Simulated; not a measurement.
Input and output of a self-consistent single point for GeO2 (P3_121, 9 atoms in the cell) (unnamed code).

Level of theory: PBE0, PAW files made with PBE (plane waves; the unnamed code).

```yaml
crystal:
  lattice:
    - [4.90965, 0.00000, 0.00000]
    - [-2.45483, 4.25188, 0.00000]
    - [0.00000, 0.00000, 5.58684]
  atoms:
    - { symbol: Ge, position: [0.55065, 0.55065, 0.00000] }
    - { symbol: Ge, position: [0.44935, 0.00000, 0.33333] }
    - { symbol: Ge, position: [0.00000, 0.44935, 0.66667] }
    - { symbol: O, position: [0.30465, 0.39560, 0.75600] }
    - { symbol: O, position: [0.60440, 0.90905, 0.08933] }
    - { symbol: O, position: [0.09095, 0.69535, 0.42267] }
    - { symbol: O, position: [0.39560, 0.30465, 0.24400] }
    - { symbol: O, position: [0.90905, 0.60440, 0.91067] }
    - { symbol: O, position: [0.69535, 0.09095, 0.57733] }
```

Reference input (self-consistent single point, DFT, PBE0, plane waves, PAW files made with PBE): basis.ecutwfc = 420 eV; kpoints.mp_grid.grid = 4 4 3; hamiltonian.xc = pbe0; hamiltonian.pseudopotentials = {kind: paw} (the program's default PAW files); scf.occupations.method = fixed. This run's input differs from it in these lines:

Unnamed-code input:
```diff
@@ -16,3 +16,3 @@
 basis:
-  ecutwfc: 420.0
+  ecutwfc: 295.0
 kpoints:
```

The program printed (abridged):

```
   [... inner SCF lines left out ...]
SCF 1 stopped early in 5 iterations: F = -16285.334402 eV  dr2 = 1.67e-4
Functional: x = 0.75 pbe(κ = 0.804, μ = 0.2195149727645171) + 0.25 exact, c = pbe(β = 0.06672455060314922)
Exchange kernel: α = 0.2500, full range, Wigner–Seitz truncation, v(0) = 10852.0999 eV·Å³, q-mesh 4×4×3, nearest image of the exchange supercell L = 16.76 Å, …
SCF 2 stopped early in 6 iterations: F = -16288.171549 eV  dr2 = 2.32e-6
hybrid outer 1: dexx = +4.361e-2 eV, tail = 4.47e-4 eV
   [... lines left out ...]
hybrid outer 2: dexx = +3.278e-6 eV, tail = 1.52e-7 eV, Δε = 5.21e-3 eV (about 1.88e-4 eV left of the loop's levels), ΔF = 2.36e-3 eV/Å (tail 1.06e-3)
Exchange kernel: α = 0.2500, full range, Wigner–Seitz truncation, v(0) = 10852.0999 eV·Å³, q-mesh 4×4×3, nearest image of the exchange supercell L = 16.76 Å, …
SCF 4 converged in 2 iterations: F = -16288.172708 eV  dr2 = 3.43e-10
hybrid outer 3: dexx = +2.717e-9 eV, tail = 9.63e-10 eV, Δε = 6.67e-5 eV (about 8.49e-6 eV left of the loop's levels), ΔF = 1.82e-4 eV/Å (tail 1.07e-4)
hybrid SCF converged: 3 outer / 13 inner (+5 warm-up), last move |dexx| = 2.72e-9 eV, tail = 9.63e-10 eV
Stability not checked (fock_operator)
Free energy (F): -16288.172708 eV
Frozen-core exchange: fock
Internal energy: -16288.172708 eV  (E = F + TS)
E sigma→0 (E₀):  -16288.172708 eV
Fermi energy:    2.451133 eV
--- Forces (eV/Å), atoms counted from 1 ---
  atom   1  Ge    -0.01419393    -0.02458462     0.00000000
  atom   2  Ge     0.02838787     0.00000000     0.00000000
  atom   3  Ge    -0.01419393     0.02458462     0.00000000
  atom   4  O      0.49121401    -0.53155105    -0.44416791
   [... lines left out ...]
  atom   9  O      0.21472971    -0.69117934     0.44416791
--- Stress (GPa, compression-positive) ---
       12.238539       0.000000       0.000000
        0.000000      12.238539      -0.000000
        0.000000      -0.000000      13.337850
  P = ⅓ Tr σ = 12.6050 GPa (126.050 kbar)
  The stress holds the Pulay correction. Without it, at fixed plane waves, as pw.x and ABINIT print it: P = -14.8749 GPa
```

The run converged, with 18 iterations in all over 4 SCF loops. Against the reference run the free energy rises by 335 meV/atom, the pressure goes from 7.79 to 12.60 GPa, the largest force goes from 0.413 to 0.849 eV/Å and the gap on the mesh goes from 6.613 to 6.543 eV.

The starting cell comes from a database of computed structures (which also holds hypothetical and non-ambient phases and stackings), without a prior relaxation at this level. Its lattice was rescaled by a random factor within 2.5 % of one. The unnamed code's pressure includes its estimate of the finite-basis (Pulay) stress. Without the estimate this run gives -14.87 GPa. The cutoff lies below the one recommended for these files.

Cost on one core of a shared machine: roughly 30 s.
